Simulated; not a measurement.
Results of LDA (PAW) for BeSO4 (I-4, No. 82).

Numerical settings: plane-wave cutoff 500 eV, 12×12×12 k mesh, gaussian smearing 0.02 eV, scalar-relativistic PAW data made under PBE.

Cell (relaxed at this level):

BeO4S is modelled in the tetragonal space group I-4 (No. 82), Pearson symbol tI12. Lattice parameters: a = b = 4.4296 Å, c = 6.8649 Å, α = β = γ = 90.00°. Be on 2d is coordinated by 4 O at 1.600 Å (tetrahedral). S on 2a has 4 O at 1.471 Å (tetrahedral). O on 8g has 1 S at 1.471 Å and 1 Be at 1.600 Å (bent). (Neighbours: up to the widest gap in distance over summed covalent radii, below 1.35, at either atom; cation-cation and far metal-metal contacts left out.)
(The calculation used a cell of 6 atoms; values per cell refer to that cell.)

Question: Estimate the band gap that the calculation returns.

Answer: 
- band gap: 7.09 eV (on the SCF k mesh)

Static lattice: no zero-point or thermal effects.

It cost about 9 core-minutes (a rough figure) of CPU time.
